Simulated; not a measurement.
The reference is Li2Se in the anti-fluorite structure (space group Fm-3m, No. 225; a = 6.006 Å). Axes: x, y, z lie along the cube axes.

Calculations: PBE (PAW, without spin-orbit coupling).

Before the change:

```
Property                             Value
---------------------  -------------------
Valence-band top at Γ  0.00, 0.00, 0.00 eV
Band gap                           2.98 eV
```

It is then changed as follows: compressive biaxial strain of 2.08 % in the plane normal to [111], as in epitaxy on a mismatched substrate; the out-of-plane cell vector and the atoms relax.

### Question
What happens to the valence-band top at Γ, band gap and ratio −ε⊥/ε∥?

### Answer
The valence-band top at Γ (three highest levels, from the VBM) becomes 0.00, 0.00, -0.13 eV (base: 0.00, 0.00, 0.00 eV); the band gap decreases by 0.07 eV (2.98 eV → 2.91 eV); the ratio −ε⊥/ε∥ amounts to 0.45.

Gaps are Kohn–Sham eigenvalue differences; semilocal functionals usually give less than the measured gap. Whether these cells are dynamically stable was not tested.
